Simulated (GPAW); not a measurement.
**A series of runs on ICl3 (P-1, 8 atoms in the cell)**

```
CELL_PARAMETERS angstrom
      5.48000     0.00000     0.00000
      0.90997     5.63703     0.00000
      1.63353     2.34865     7.89025
ATOMIC_POSITIONS crystal
  I  0.18610 0.00000 0.18610
  I  0.81390 0.00000 0.81390
  Cl 0.87190 0.72470 0.13500
  Cl 0.12810 0.27530 0.86500
  Cl 0.20690 0.72810 0.46440
  Cl 0.79310 0.27190 0.53560
  Cl 0.54020 0.72830 0.79580
  Cl 0.45980 0.27170 0.20420
```

Base run A: PBEsol, GPAW PAW datasets PBEsol (made by gpaw-setup) in GPAW, self-consistent single point.

Its settings: mode = pw; ecut = 550 eV; xc = PBEsol; kpts = 4 4 3; mesh shift (steps) = 0 0 0; occupations.name = fermi-dirac; occupations.width = 0.1 eV; nbands = -12; convergence.density = 1e-05 e/electron; convergence.energy = 1e-05 eV/electron; symmetry.symmorphic = false; symmetry.tolerance = 0.0005; maxiter = 120.

The starting cell comes from a database of published, mostly measured structures (it also holds non-ambient and calculated ones), without a prior relaxation at this level. Spin-orbit coupling is off.

ΔF is the free energy per atom less that of run A. A dash stands where there is no value to compare (another energy zero or no entropy term, no result, no spin, no clean gap, or a mesh too coarse for one). 

Run A gave: pressure (GPa) 0.47; largest force (eV/Å) 0.282; k-points 26.

Runs:
- B: kpts: 4 4 3 → 2 2 1; nbands: -12 → -4; convergence.bands: default → -2
- C: kpts: 4 4 3 → 2 2 2; nbands: -12 → -4; convergence.bands: default → -2
- D: kpts: 4 4 3 → 3 3 2; nbands: -12 → -4; convergence.bands: default → -2

Task: What does run B change against A?

Result: The free energy goes up by 4.8 meV/atom, the pressure moves little (0.47 to 0.56 GPa) and the largest force goes from 0.282 to 0.291 eV/Å.

Task: What does run C change against A?

Result: The free energy goes up by 6.0 meV/atom, the pressure goes from 0.47 to 0.59 GPa and the largest force hardly changes (0.282 to 0.278 eV/Å).

```tsv
run	ΔF (meV/atom)	pressure (GPa)	largest force (eV/Å)	gap on the mesh (eV)	k-points
A	0.00	0.47	0.282	1.507	26
B	4.8	0.56	0.291	1.687	4
C	6.0	0.59	0.278	1.484	8
D	-0.11	0.47	0.286	1.658	10
```
